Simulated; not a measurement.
What pressure 0.9 GPa does to KNbO3

The parent structure is KNbO$_{3}$ (space group P4mm, No. 99; a = 3.975 Å, c = 4.108 Å).

It is then changed as follows: cell and atoms relaxed at a pressure of 0.9 GPa.

Calculations: r2SCAN, no spin-orbit coupling. Settings: 8×8×8 k-points, 0.05 eV Fermi–Dirac smearing.

| quantity | base | changed | shift |
|---|---|---|---|
| volume per atom | 12.98 Å³ | 12.89 Å³ | -0.09 Å³ |
| density | 4.60 g/cm³ | 4.64 g/cm³ | +0.033 g/cm³ |
| lattice parameter a | 3.975 Å | 3.971 Å | -0.004 Å |
| c/a ratio | 1.033 | 1.029 | -0.004 |
| shortest interatomic distance | 1.845 Å | 1.850 Å | +0.0044 Å |
| enthalpy H = E + PV relative to the base's energy | – | +0.07 eV/atom | – |
| band gap | 2.00 eV | 2.01 eV | +0.01 eV |
| gap character | indirect, A → Γ | indirect, A → Γ | – |
| smallest direct gap | 2.90 eV | 2.91 eV | +0.001 eV |

Load acts through the strain it causes; cell and atoms are relaxed under it. Whether these cells are dynamically stable was not tested. This is not the structure that KNbO3 has at room temperature and ambient pressure.
